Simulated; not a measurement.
Start of a relaxation of (Sr,Ba)TiO3 alloy cell BaSrTi2O6 (perovskite start), prepared with a machine-learned potential:

```xyz
40
Lattice="7.9725 0.0008 0.0003 0.0008 8.0824 -0.0150 0.0003 -0.0150 8.0156" Properties=species:S:1:pos:R:3 pbc="T T T"
Ba     0.0095     0.0403    -0.0281
Ba     0.0128     0.0339     3.9820
Sr     0.0126     4.1211    -0.0721
Ba     0.0145     4.0743     3.9725
Ba     3.9994     0.0391    -0.0241
Sr     4.0035     0.0882     3.9484
Sr     4.0001     4.1165    -0.0667
Sr     4.0041     4.1091     3.9359
Ti     2.0127     2.1257     1.9292
Ti     2.0561     2.1117     5.9453
Ti     2.0001     6.1163     1.9208
Ti     2.0528     6.1108     5.9231
Ti     5.9623     2.1302     1.9333
Ti     5.9952     2.1204     5.9493
Ti     5.9473     6.1189     1.9358
Ti     5.9865     6.1143     5.9360
O      2.0215     2.0188     0.0521
O      2.0517     1.9865     4.0628
O      2.0186     5.9647     0.0437
O      2.0648     5.9778     4.0500
O      5.9650     2.0218     0.0514
O      5.9399     1.9876     4.0595
O      5.9781     5.9627     0.0470
O      5.9356     5.9770     4.0528
O      2.0499    -0.0971     2.0535
O      2.0364    -0.1003     6.0153
O      2.0604     3.9717     2.0236
O      2.0226     3.9627     6.0663
O      5.9530    -0.0956     2.0575
O      5.9474    -0.1031     6.0136
O      5.9502     3.9762     2.0207
O      5.9533     3.9671     6.0603
O      0.0173     2.0047     2.0218
O     -0.0107     2.0009     6.0606
O      0.0273     5.9790     2.0050
O     -0.0012     5.9685     6.0547
O      4.0031     1.9758     2.0726
O      3.9867     1.9891     6.0442
O      4.0080     5.9639     2.0342
O      3.9889     5.9373     6.0523
```

All values below come from PBE (plane waves to 420 eV, PAW). Scalar-relativistic, without spin–orbit coupling; the runs are not spin-polarised. Its k-point mesh 3×3×3, Fermi–Dirac width 0.01 eV.

Held fixed: nothing of the cell; free forces relaxed under 0.03 eV/Å.

Q: What does it relax into, and how much energy is released?

A: The energy falls by 0.054 eV, and the end has space group P1.

```xyz
40
Lattice="7.9831 0.0157 -0.0159 0.0159 8.0154 -0.0194 -0.0160 -0.0193 8.0217" Properties=species:S:1:pos:R:3 pbc="T T T"
Ba     0.0378     0.0227    -0.0261
Ba     0.0295     0.0143     3.9851
Sr     0.0776     4.0610    -0.0756
Ba     0.0357     4.0161     3.9779
Ba     4.0251     0.0292    -0.0310
Sr     4.0452     0.0624     3.9371
Sr     4.0575     4.0655    -0.0782
Sr     4.0504     4.0541     3.9321
Ti     2.0907     2.0965     1.9243
Ti     2.0892     2.0807     5.9367
Ti     2.1049     6.0552     1.9163
Ti     2.1011     6.0494     5.9170
Ti     6.0455     2.1077     1.9085
Ti     6.0338     2.0943     5.9296
Ti     6.0595     6.0633     1.8992
Ti     6.0414     6.0634     5.9087
O      1.9973     2.0123     0.0538
O      2.0210     1.9755     4.0651
O      2.0039     5.9286     0.0437
O      2.0368     5.9412     4.0513
O      5.9535     2.0279     0.0425
O      5.9181     1.9831     4.0566
O      5.9700     5.9350     0.0325
O      5.9240     5.9574     4.0430
O      2.0114    -0.0754     2.0497
O      2.0050    -0.0827     6.0299
O      2.0207     3.9532     2.0252
O      1.9842     3.9425     6.0688
O      5.9404    -0.0668     2.0424
O      5.9281    -0.0728     6.0140
O      5.9225     3.9627     2.0268
O      5.9401     3.9523     6.0430
O     -0.0426     1.9936     2.0246
O     -0.0528     1.9827     6.0591
O     -0.0332     5.9367     2.0056
O     -0.0443     5.9317     6.0502
O      3.9631     1.9734     2.0595
O      3.9560     1.9922     6.0424
O      3.9730     5.9422     2.0285
O      3.9657     5.9075     6.0435
```
